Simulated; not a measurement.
Data:

End structure of monolayer InSe under -2 % biaxial strain:

```yaml
crystal:
  lattice:
    - [4.00379, 0.00000, 0.00000]
    - [-2.00190, 3.46739, 0.00000]
    - [0.00000, 0.00000, 24.50000]
  atoms:
    - { symbol: In, position: [0.33333, 0.66667, 0.55754] }
    - { symbol: In, position: [0.33333, 0.66667, 0.44246] }
    - { symbol: Se, position: [0.66667, 0.33333, 0.61135] }
    - { symbol: Se, position: [0.66667, 0.33333, 0.38865] }
```

Set-up: 4 atoms; mesh 6x6x1; 0.025 eV smearing; dipole correction on; single point; on the structure that PBE left under its start's symmetry; no spin, no spin-orbit, no U.

Predict the gap of the slab on its k-mesh from the program with HSE06, at the PBE geometry.

2.52 eV

Estimate the highest filled level below the top vacuum level that HSE06, at the PBE geometry returns for this input.

6.60 eV
